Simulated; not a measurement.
The reference is Cu in the fcc (Cu type) structure (space group Fm-3m, No. 225; a = 3.518 Å; relaxed with 0.1 eV smearing). Axes: x, y, z lie along the cube axes.

Computed with LDA (PAW; 420 eV plane waves; without spin-orbit coupling).

For the base:

```
Quantity    Value
--------  -------
Pressure  0.0 GPa
```

Now apply this change: the cell is compressed by 0.50 % along z with no lateral relaxation; the atoms relax in the strained cell.

Problem. What does the calculation give for the pressure after the change?

Solution. The pressure (mean of the normal stresses, compression positive) goes from zero to 1.0 GPa.

Problem. What does the calculation give for the energy relative to the base after the change?

Solution. The energy is nearly the same.

Whether these cells are dynamically stable was not tested. The final runs are not spin-polarised.
